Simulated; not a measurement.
# Pb: pressure series

Consider Pb in the fcc (Cu type) structure (space group Fm-3m, No. 225).

```cif
data_Pb4
_chemical_formula_sum 'Pb4'
_space_group_name_H-M_alt 'Fm-3m'
_space_group_IT_number 225
_space_group_name_Hall '-F 4 2 3'
_cell_length_a 4.93114
_cell_length_b 4.93114
_cell_length_c 4.93114
_cell_angle_alpha 90.000
_cell_angle_beta 90.000
_cell_angle_gamma 90.000
loop_
_atom_site_label
_atom_site_type_symbol
_atom_site_symmetry_multiplicity
_atom_site_Wyckoff_symbol
_atom_site_fract_x
_atom_site_fract_y
_atom_site_fract_z
_atom_site_occupancy
Pb1 Pb 4 a 0.00000 0.00000 0.00000 1
```
(The calculation used a cell of 1 atom; values per cell refer to that cell.)

Cell and atoms are relaxed at each pressure.

Method: PBEsol (plane waves to 420 eV, PAW, scalar-relativistic without spin-orbit coupling).

Notes on the quantities. enthalpy: H = E + PV relative to the base's energy.

| variant | enthalpy | density | shortest interatomic distance |
|---|---|---|---|
| base | – | 11.48 g/cm³ | 3.487 Å |
| pressure −2 GPa | -0.38 eV/atom | 10.97 g/cm³ | 3.540 Å |
| pressure −1 GPa | -0.19 eV/atom | 11.23 g/cm³ | 3.512 Å |
| pressure 3 GPa | +0.55 eV/atom | [?] | [?] |
| pressure 7 GPa | +1.23 eV/atom | 12.81 g/cm³ | 3.362 Å |
| pressure 15 GPa | +2.52 eV/atom | 13.93 g/cm³ | 3.269 Å |
| pressure 30 GPa | +4.70 eV/atom | 15.50 g/cm³ | 3.155 Å |
| pressure 50 GPa | +7.34 eV/atom | 17.05 g/cm³ | 3.056 Å |
| pressure 75 GPa | +10.35 eV/atom | 18.56 g/cm³ | 2.971 Å |
| pressure 100 GPa | +13.15 eV/atom | 19.80 g/cm³ | 2.907 Å |

Q: What belongs in the blanks?

A: 
- pressure 3 GPa, density: 12.11 g/cm³
- pressure 3 GPa, shortest interatomic distance: 3.425 Å

Load acts through the strain it causes; cell and atoms are relaxed under it. No phonon test of stability was made. Measured, Pb leaves this structure (for hcp) near 14 GPa (room temperature; as listed in arXiv:1906.07825).

The program is a first-principles code.
